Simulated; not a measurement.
In a bare Be wire along [0001], 10 atoms a period, spin-degenerate bands cross the Fermi level 3 times between Γ and the zone edge.

Computed with PBE (plane waves to 420 eV, PAW). Mesh 1×1×18. No spin polarisation. It repeats along c; a and b span vacuum. An idealised model, cut from the bulk lattice. Only distortions within the start's symmetry and period were free.

Problem. What are the conductance and the two-terminal resistance of a perfect, endless piece?

Solution. Each crossing on the half of the zone with k > 0 has a partner at −k, so it gives one mode in each direction. Counting spin there are 6 modes, each carrying e²/h = 38.74 μS. G = 6 × 38.74 = 232.4 μS and R = 1/G = 4.30 kΩ, whatever the length. Scattering by phonons, roughness and contacts can only raise R.
